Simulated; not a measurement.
Worked example: self-consistent single point of AlInSb2 (P1, 4 atoms in the cell) in the unnamed code.

Method of the run: PBEsol, PAW files made with PBE (plane waves; the unnamed code).

The change in words: atoms moved at random. Reference geometry:
```yaml
crystal:
  lattice:
    - [4.42055, 0.00000, 0.00000]
    - [0.00000, 4.42055, 0.00000]
    - [0.00000, 0.00000, 6.22819]
  atoms:
    - { symbol: Al, position: [0.00000, 0.00000, 0.00000] }
    - { symbol: In, position: [0.50000, 0.50000, 0.50000] }
    - { symbol: Sb, position: [0.00000, 0.50000, 0.23337] }
    - { symbol: Sb, position: [0.50000, 0.00000, 0.76663] }
```

Reference input (self-consistent single point, DFT, PBEsol, plane waves, PAW files made with PBE): kpoints.mp_grid.grid = 4 4 3; hamiltonian.xc = pbesol; hamiltonian.pseudopotentials = {kind: paw} (an earlier, softer set of the program's PAW files); scf.occupations.method = fermi_dirac; scf.occupations.width = 0.02 eV. This run's input differs from it in these lines:

Unnamed-code input:
```diff
@@ -6,6 +6,6 @@
   atoms:
-    - { symbol: Al, position: [0.000000, 0.000000, 0.000000] }
-    - { symbol: In, position: [0.500000, 0.500000, 0.500000] }
-    - { symbol: Sb, position: [0.000000, 0.500000, 0.233370] }
-    - { symbol: Sb, position: [0.500000, 0.000000, 0.766630] }
+    - { symbol: Al, position: [-0.003278, 0.001213, -0.006099] }
+    - { symbol: In, position: [0.506099, 0.508631, 0.502546] }
+    - { symbol: Sb, position: [0.003425, 0.479964, 0.236963] }
+    - { symbol: Sb, position: [0.493754, 0.010191, 0.766590] }
 kpoints:
```

Log, with long lists cut:

```
SCF iter   1: F=—  HF=-18866.672679 eV  |F-HF|=—  |Δ(HF+E_count)|=         —  Δρ=2.60e-2  dr2=7.40e-1  ethr=3.10e-3  ⟨swp⟩=7.6  Hψ=3699  notcnv=0
all-band conjugate gradients solve this SCF's bands
preconditioner: auto → Resta (q_TF=auto, 2.320 Å⁻¹)
SCF iter   2: F=—  HF=-18866.577959 eV  |F-HF|=—  |Δ(HF+E_count)|=   9.47e-2  Δρ=1.53e-2  dr2=2.73e-1  ethr=1.61e-3  ⟨swp⟩=1.1  Hψ=938  notcnv=0
   [... lines left out ...]
SCF iter   4: F=—  HF=-18866.529552 eV  |F-HF|=—  |Δ(HF+E_count)|=   1.88e-3  Δρ=5.70e-4  dr2=5.77e-4  ethr=7.00e-6  ⟨swp⟩=2.1  Hψ=1147  notcnv=0  defer=24
SCF iter   5: F=—  HF=-18866.530114 eV  |F-HF|=—  |Δ(HF+E_count)|=   5.62e-4  Δρ=2.17e-4  dr2=8.55e-5  ethr=1.26e-6  ⟨swp⟩=2.0  Hψ=1137  notcnv=0  defer=24
SCF iter   6: F=—  HF=-18866.530134 eV  |F-HF|=—  |Δ(HF+E_count)|=   2.01e-5  Δρ=4.92e-5  dr2=2.39e-6  ethr=1.86e-7  ⟨swp⟩=2.0  Hψ=1318  notcnv=0  defer=24
SCF iter   7: F=-18866.530139 eV  HF=-18866.530139 eV  |F-HF|=1.23e-7  |Δ(HF+E_count)|=   4.64e-6  Δρ=8.49e-6  dr2=8.53e-8  ethr=2.17e-10  ⟨swp⟩=9.4  Hψ=4248  notcnv=0
SCF 1 converged in 7 iterations: F = -18866.530139 eV  dr2 = 8.53e-8
Free energy (F): -18866.530139 eV
Internal energy: -18866.530139 eV  (E = F + TS)
E sigma→0 (E₀):  -18866.530139 eV
Fermi energy:    7.670652 eV
--- Forces (eV/Å), atoms counted from 1 ---
  atom   1  Al    -0.11386246    -0.64579171     0.38797551
  atom   2  In    -0.07553557     0.04513982    -0.14363918
  atom   3  Sb     0.05825196     0.70909005    -0.25357509
  atom   4  Sb     0.13114501    -0.10844242     0.00923810
--- Stress (GPa, compression-positive) ---
        2.939362       0.033448      -0.306087
        0.033449       2.206273       0.782287
       -0.306087       0.782286       1.940728
  P = ⅓ Tr σ = 2.3621 GPa (23.621 kbar)
  The stress holds the Pulay correction. Without it, at fixed plane waves, as pw.x and ABINIT print it: P = 2.3475 GPa
```

The run converged in 7 iterations. Against the reference run the free energy rises by 12.6 meV/atom, the pressure goes from 2.27 to 2.36 GPa, the xx stress (positive for compression) goes from 2.50 to 2.94 GPa, the largest force goes from 0.060 to 0.762 eV/Å and the gap on the mesh goes from 0.768 to 0.744 eV.

The starting cell comes from a database of computed structures (which also holds hypothetical and non-ambient phases and stackings), without a prior relaxation at this level. Its lattice was rescaled by a random factor within 2.5 % of one. For this run, on top of that: atoms moved at random. Spin-orbit coupling is off. The unnamed code's pressure includes its estimate of the finite-basis (Pulay) stress.
